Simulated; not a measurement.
A structure of hcp Ti (1 0 0) on rutile TiO2 (1 0 0) (film strained to the substrate, faces as cut) off equilibrium:

```
CELL_PARAMETERS angstrom
      5.50874     0.00000     0.01126
      2.31956     4.99659     0.02653
     -0.19806    -0.92429    25.73237
ATOMIC_POSITIONS crystal
  Ti 0.49818 0.54441 0.15282
  Ti 0.99818 0.04441 0.15282
  Ti 0.50008 0.02588 0.06653
  Ti 0.00008 0.52588 0.06653
  O  0.31877 0.33240 0.01555
  O  0.81877 0.83241 0.01555
  O  0.35009 0.90304 0.18369
  O  0.85009 0.40304 0.18369
  O  0.63965 0.17878 0.11431
  O  0.13965 0.67878 0.11431
  O  0.12499 0.15863 0.08857
  O  0.62499 0.65863 0.08857
  Ti 0.48941 0.58087 0.33190
  Ti 0.98941 0.08087 0.33190
  Ti 0.49415 0.06515 0.24315
  Ti 0.99415 0.56515 0.24315
  O  0.34565 0.40377 0.20687
  O  0.84565 0.90377 0.20687
  O  0.33707 0.92950 0.36909
  O  0.83707 0.42950 0.36909
  O  0.63860 0.21644 0.29880
  O  0.13860 0.71644 0.29880
  O  0.13983 0.21237 0.27682
  O  0.63983 0.71237 0.27682
  Ti 0.47984 0.59973 0.50867
  Ti 0.97984 0.09973 0.50867
  Ti 0.48606 0.08963 0.42222
  Ti 0.98606 0.58963 0.42222
  O  0.33872 0.43668 0.39144
  O  0.83872 0.93668 0.39144
  O  0.28359 0.91277 0.56144
  O  0.78359 0.41278 0.56144
  O  0.61050 0.22715 0.48535
  O  0.11050 0.72715 0.48535
  O  0.12567 0.23871 0.46225
  O  0.62567 0.73871 0.46225
  Ti 0.32495 0.40620 0.67280
  Ti 0.82495 0.90619 0.67280
  Ti 0.54619 0.68713 0.61356
  Ti 0.04618 0.18713 0.61356
  Ti 0.05897 0.66419 0.77231
  Ti 0.55897 0.16419 0.77231
  Ti 0.30618 0.91835 0.70761
  Ti 0.80618 0.41835 0.70761
  Ti 0.81179 0.91446 0.87106
  Ti 0.31179 0.41446 0.87106
  Ti 0.04630 0.17554 0.80729
  Ti 0.54630 0.67554 0.80729
  Ti 0.61923 0.11703 0.96577
  Ti 0.11923 0.61703 0.96577
  Ti 0.77313 0.45656 0.90801
  Ti 0.27313 0.95656 0.90801
```

The numbers are results of PBE (plane waves to 420 eV, PAW), not measurements. Spin–orbit coupling is left out; the runs are not spin-polarised. Its k-point mesh 5×5×1, Fermi–Dirac width 0.05 eV.

**Question.** What forces act on the atoms (eV/Å, in the order given), and what is the pressure?

**Answer.** 
```tsv
atom	Fx	Fy	Fz
Ti1	-0.003	0.011	-0.003
Ti2	-0.003	0.011	-0.003
Ti3	-0.122	0.010	-0.304
Ti4	-0.122	0.010	-0.304
O5	0.357	0.059	0.266
O6	0.357	0.059	0.266
O7	-0.198	-0.120	-0.127
O8	-0.198	-0.120	-0.127
O9	0.032	-0.001	0.146
O10	0.032	-0.001	0.146
O11	-0.011	-0.089	0.468
O12	-0.011	-0.089	0.468
Ti13	-0.039	-0.092	0.012
Ti14	-0.039	-0.092	0.012
Ti15	-0.052	-0.085	-0.003
Ti16	-0.052	-0.085	-0.003
O17	0.074	0.065	-0.031
O18	0.074	0.065	-0.031
O19	0.072	0.069	0.012
O20	0.072	0.069	0.012
O21	0.048	0.059	0.056
O22	0.048	0.059	0.056
O23	0.064	0.072	-0.077
O24	0.064	0.072	-0.077
Ti25	-0.156	-0.075	0.308
Ti26	-0.156	-0.075	0.308
Ti27	-0.043	-0.020	0.036
Ti28	-0.043	-0.020	0.036
O29	-0.194	-0.129	0.118
O30	-0.194	-0.129	0.118
O31	0.106	0.150	-0.243
O32	0.106	0.150	-0.243
O33	-0.120	-0.108	-0.507
O34	-0.120	-0.108	-0.507
O35	0.145	0.072	-0.261
O36	0.145	0.072	-0.261
Ti37	0.067	-0.083	0.512
Ti38	0.067	-0.083	0.512
Ti39	-0.020	0.025	-0.208
Ti40	-0.020	0.025	-0.208
Ti41	0.033	0.046	-0.142
Ti42	0.033	0.046	-0.142
Ti43	0.055	0.017	0.246
Ti44	0.055	0.017	0.246
Ti45	-0.082	0.188	-0.065
Ti46	-0.082	0.188	-0.065
Ti47	0.008	0.003	0.083
Ti48	0.008	0.003	0.083
Ti49	-0.043	-0.010	0.239
Ti50	-0.043	-0.010	0.239
Ti51	0.022	-0.035	-0.531
Ti52	0.022	-0.035	-0.531
```

Pressure: -0.74 GPa.
